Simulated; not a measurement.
A computed series for ZnGeP2: pressure series

Take ZnGeP2 in the chalcopyrite structure (space group I-42d, No. 122) as the base.

```xyz
8
Lattice="-2.7121 2.7121 5.3549 2.7121 -2.7121 5.3549 2.7121 2.7121 -5.3549" Properties=species:S:1:pos:R:3 pbc="T T T"
Zn     0.0000     0.0000     0.0000
Zn     0.0000     2.7121     2.6774
Ge     0.0000     0.0000     5.3549
Ge     2.7121     0.0000     2.6774
P      1.3471     1.3561     6.6936
P      1.3561    -1.3471     4.0161
P      1.3651     1.3561     1.3387
P      1.3561     4.0592    -1.3387
```

Cell and atoms are relaxed at each pressure.

Calculations: unnamed code, PBEsol, PAW, cutoff 420 eV, scalar-relativistic without spin-orbit coupling.

Notes on the quantities. enthalpy: H = E + PV relative to the base's energy.

```tsv
case	enthalpy	smallest direct gap	band gap	density	width of the top valence band
base	–	1.24 eV	1.07 eV	4.22 g/cm³	1.50 eV
pressure −1 GPa	-0.12 eV/atom	1.27 eV	1.09 eV	4.16 g/cm³	1.47 eV
pressure 0.9 GPa	+0.11 eV/atom	1.22 eV	1.05 eV	4.26 g/cm³	1.52 eV
pressure 2.1 GPa	+0.26 eV/atom	1.19 eV	1.03 eV	4.32 g/cm³	1.56 eV
pressure 4.5 GPa	+0.54 eV/atom	1.13 eV	0.99 eV	4.42 g/cm³	1.62 eV
pressure 9 GPa	+1.06 eV/atom	1.03 eV	0.92 eV	4.61 g/cm³	1.73 eV
pressure 15 GPa	+1.72 eV/atom	0.91 eV	0.83 eV	4.82 g/cm³	1.85 eV
pressure 22.5 GPa	+2.50 eV/atom	0.78 eV	0.72 eV	5.05 g/cm³	1.99 eV
pressure 30 GPa	+3.26 eV/atom	0.66 eV	0.63 eV	5.25 g/cm³	2.12 eV
```

Load acts through the strain it causes; cell and atoms are relaxed under it. Whether these cells are dynamically stable was not tested. No other phases were tried under pressure.
